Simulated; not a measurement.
Step 3 of the relaxation of O vacancy in Ta2O5 (C2/c), charge 0: positions (Å) and forces (eV/Å). All values below come from PBE, PAW (plane waves to 420 eV). 2×2×2 shifted k-points, no spin polarisation. The relaxation began from the geometry relaxed at the charge before, with small random moves.

```
111
Lattice="12.9232 0.0000 0.1629 0.0000 9.8517 0.0000 -2.6808 0.0000 10.8606" Properties=species:S:1:pos:R:3:forces:R:3 pbc="T T T"
Ta     1.8187     1.3531     1.5414   -0.0843    0.0225   -0.1023
Ta     0.7786     3.6572     4.1720   -0.0467    0.0617    0.0643
Ta     3.6695     1.1781     4.0744    0.3786    0.1845    0.0762
Ta     4.4223     3.8376     1.1906   -0.0458   -0.0036    0.2124
Ta     7.2216     1.2638     4.3250    0.2890   -0.1790   -0.0631
Ta     7.8187     3.8756     1.7129    0.2646   -0.2027   -0.2841
Ta    10.4152     1.3446     1.3409    0.2656   -0.1691   -0.1535
Ta    10.1076     3.7234     4.1340    0.0452   -0.1467   -0.1610
O     -0.9996     4.3537     4.0539    0.0501    0.0266   -0.0518
O      0.1081     2.1938     5.3422   -0.0117   -0.0039    0.0457
O      0.7208     2.5878     2.6132   -0.0123   -0.0513   -0.0495
O      1.8519     0.3304     3.4370   -0.3817   -0.1854    0.0898
O      2.4876     4.6036     0.7065   -0.0348   -0.0525    0.0290
O      3.4082     2.1788     2.0387    0.0075   -0.0418    0.0015
O      2.6373     2.7499     4.7571   -0.0417    0.0452   -0.0374
O      4.9694     0.2526     0.1471   -0.0439    0.1283   -0.1676
O      4.3475     4.7234     2.8343    0.0007   -0.0649   -0.1104
O      5.4546     1.9264     4.1315    0.0275    0.0019    0.1222
O      6.1341     3.0014     1.4199   -0.0647    0.0302    0.0392
O      7.3109     0.2163     2.7731   -0.1083    0.0365   -0.1289
O      6.6046     4.7100     5.4655   -0.0509   -0.1015    0.0619
O      8.8223     2.1366     0.7514   -0.1459    0.6264    0.6078
O      8.2538     2.8174     3.4953   -0.0897   -0.0417    0.1295
O      9.1461     0.3250     4.8672   -0.2389    0.2277    0.1532
O      9.7645     4.5815     2.1504   -0.0523    0.0060    0.0255
O     10.7633     2.1921     2.9294    0.0541    0.0902    0.0333
O     11.5347     2.5896     0.2699    0.0063    0.0916   -0.0029
Ta     0.1080     1.1920     6.9013    0.0239    0.1966   -0.2465
Ta    -0.5558     3.7027     9.6167    0.0507    0.2526   -0.1090
Ta     2.2195     1.2067     9.4100   -0.0334   -0.1259    0.1105
Ta     2.9906     3.6638     6.7063    0.0117    0.0093   -0.0503
Ta     5.7126     1.3329     9.7295    0.6931   -1.1164   -0.9955
Ta     6.5777     3.6860     7.0305    0.1217    0.0137   -0.2261
Ta     9.4440     1.1963     6.8294    0.0855   -0.0415   -0.1766
Ta     8.7769     3.6446     9.5788    0.0263    0.2112   -0.0694
O     -1.6788     0.5156     6.7774   -0.0795   -0.0021    0.0494
O     -2.3694     4.3468     9.5277    0.0763    0.0011    0.0118
O     -1.2168     2.1801    10.7946    0.0084   -0.0553    0.0834
O     -0.5547     2.6985     8.0744   -0.0340   -0.0414   -0.0220
O      0.4325     0.3337     8.8658   -0.1050   -0.0549    0.0628
O      1.1122     4.5710     6.1203    0.0028   -0.0490   -0.0294
O      1.9441     2.1272     7.4760    0.0227    0.0079   -0.0299
O      1.2938     2.8179    10.2233   -0.0521    0.0014   -0.0736
O      3.7184     0.2309     5.6446   -0.0687    0.0082   -0.0447
O      2.9836     4.6908     8.2677   -0.0217   -0.0954   -0.0981
O      4.0003     1.9957     9.4767    0.1627    0.1561    0.1799
O      4.7882     2.9951     6.8373    0.0059   -0.0159    0.0896
O      5.9262     0.2185     8.2277   -0.2249    0.3602    0.1957
O      5.2453     4.7056    10.9034   -0.0375    0.0152    0.0226
O      7.6174     2.1212     6.2292   -0.1253    0.1627    0.1173
O      6.8984     2.7708     8.9731   -0.1139   -0.1166    0.1888
O      7.8974     0.3033    10.3506   -0.6941    0.5865    0.4827
O      8.4518     4.5823     7.5962   -0.0657   -0.1739    0.1303
O      9.4372     2.2007     8.3808    0.0000    0.0085    0.0309
O     10.1219     2.7028     5.6616   -0.0251   -0.0451    0.0793
Ta     1.4450     6.1283     1.4970   -0.1253   -0.0740    0.0131
Ta     0.7885     8.6114     4.2213    0.1020    0.0852   -0.2051
Ta     3.6789     6.1749     3.9989   -0.1881   -0.0317    0.0580
Ta     4.2950     8.5972     1.2673    0.1892   -0.0722    0.3532
Ta     7.2347     6.2556     4.4110    0.0303    0.1406    0.0154
Ta     7.8447     8.5750     1.6020    0.6272    0.1353   -0.0297
Ta    10.7832     6.1564     1.4240    0.1524   -0.0446   -0.1998
Ta    10.1260     8.6467     4.1240    0.1441   -0.1976    0.0578
O     -0.3397     5.4435     1.3551    0.0581    0.0412    0.0323
O     -0.9813     9.3195     4.0272    0.1390    0.0799    0.0243
O      0.1329     7.1399     5.3502   -0.0752   -0.0808    0.0523
O      0.7958     7.6371     2.6366    0.0290    0.0619    0.0724
O      1.7815     5.2073     3.4121    0.0617    0.0599   -0.0007
O      2.4477     9.5013     0.7302   -0.1256    0.1740    0.0391
O      3.3039     7.0573     2.0700   -0.0743   -0.0024   -0.0631
O      2.6594     7.7302     4.7933   -0.0336   -0.0613   -0.1064
O      5.0617     5.2551     0.1198   -0.0293    0.0161   -0.0936
O      4.3209     9.6082     2.8519   -0.0108   -0.0724   -0.1999
O      5.4485     6.8975     4.2095    0.0219    0.0043   -0.0164
O      6.0939     7.9018     1.4048    0.0875   -0.0214    0.0710
O      7.1837     5.2881     2.7467   -0.0784    0.1286    0.0784
O      6.6023     9.6264     5.4864   -0.0070   -0.0029   -0.0573
O      8.9583     7.0665     0.8245   -0.1792    0.1023    0.0937
O      8.2880     7.7528     3.5207   -0.1118   -0.1890    0.1057
O      9.0990     5.2466     4.8365    0.0488    0.1079    0.0987
O      9.8910     9.5215     2.1626   -0.3727   -0.1940   -0.0681
O     10.8020     7.1087     2.9880   -0.0167   -0.0078   -0.0285
O     11.4792     7.6206     0.2688    0.0475   -0.0506    0.0072
Ta     0.1042     6.1026     6.8998   -0.1446   -0.1734   -0.0222
Ta    -0.5751     8.5885     9.6201   -0.0771   -0.0497   -0.0525
Ta     2.3645     6.2229     9.3405    0.0358    0.2780    0.1250
Ta     3.0228     8.5776     6.7285    0.0203    0.0062    0.1311
Ta     5.9366     6.1559     9.7441    0.0019    0.0546   -0.0912
Ta     6.5752     8.6360     7.0654    0.1038   -0.0806    0.1135
Ta     9.4558     6.1354     6.8655    0.0478    0.0368   -0.0235
Ta     8.7749     8.6510     9.5875    0.2511   -0.5564   -0.3505
O     -1.6801     5.4206     6.7582    0.2824    0.0250    0.0282
O     -2.3446     9.3272     9.5643    0.1405   -0.0236   -0.0025
O     -1.2096     7.1321    10.7892   -0.0873   -0.1004   -0.0029
O     -0.5559     7.6213     8.0498   -0.0026    0.0481    0.0335
O      0.4510     5.2545     8.8476   -0.0563   -0.1036    0.0565
O      1.1425     9.5245     6.1477    0.0044   -0.0952    0.0019
O      1.9645     7.0332     7.4588   -0.0390    0.0024    0.0515
O      1.2943     7.7342    10.1928    0.0480   -0.1012   -0.1570
O      3.6288     5.1455     5.5468    0.0128   -0.0171    0.0096
O      2.9520     9.5823     8.3062    0.0290   -0.0331   -0.0761
O      4.1446     6.8722     9.5526   -0.0482   -0.0345   -0.0042
O      4.8057     7.8967     6.9025   -0.0094    0.0033   -0.0009
O      5.9250     5.1487     8.1731   -0.0127    0.0842    0.0647
O      5.2479     9.6720    10.9307    0.0231    0.0512   -0.2114
O      7.6323     7.0668     6.2703   -0.1687    0.0664    0.0177
O      6.9833     7.7023     8.9809   -0.1177   -0.0091   -0.0185
O      7.7687     5.1996    10.3009    0.0887    0.0196    0.1032
O      8.4723     9.4983     7.5966   -0.0929    0.0242    0.0286
O      9.5163     7.1165     8.3964   -0.1105    0.1805    0.1721
O     10.1264     7.6195     5.6627    0.0193    0.0701   -0.0712
```

The cell's energy here lies 0.42 eV above the relaxed end, reached after 6 steps.
